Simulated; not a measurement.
(Ru,Ta): Ru7Ta

A 16-atom cell of (Ru,Ta) started in the hexagonal close-packed structure, site fractions Ru 0.875, Ta 0.125, short-range order -0.05 in the first shell of the mixed sites (0 is random, a negative value favours unlike neighbours), space group Cm at the end.

The numbers are results of PBE (plane waves to 420 eV, PAW), not measurements. No spin–orbit coupling; the runs are not spin-polarised. Its k-point mesh 6×6×6, Fermi–Dirac width 0.05 eV.

The volume per atom is 14.30 Å³, the Ru–Ru bonds comes out as 2.719 Å on average, from 2.633 to 2.820 (73) and the shortest Ru–Ta bond is 2.671 Å. The Ta–Ta bonds comes out as 2.896 Å on average, from 2.896 to 2.896 (1).

```xyz
16
Lattice="-0.0026 -4.7781 -4.3621 0.0026 4.7781 -4.3621 5.4870 0.0028 4.3621" Properties=species:S:1:pos:R:3 pbc="T T T"
Ru     1.3421    -0.7691    -3.3073
Ru     5.5162     1.6180     1.0585
Ru     5.5135    -3.1601     1.1225
Ru     4.0965    -0.7982     1.0849
Ru     2.7390     1.5747    -3.2199
Ru     2.7364    -3.2034    -3.3232
Ru     1.3447     4.0090    -3.2358
Ru     4.0965    -0.7982    -3.2660
Ta     2.6994    -1.5630    -1.0905
Ru     1.3931     0.8097    -1.0905
Ru     1.3790     0.7803    -5.4526
Ru    -0.0183     3.1485    -5.4526
Ru     4.1456     0.8095    -1.0905
Ta     4.1900    -4.0455    -1.0905
Ru     2.7074     3.1937    -1.0905
Ru     0.0146    -1.5836    -5.4526
```
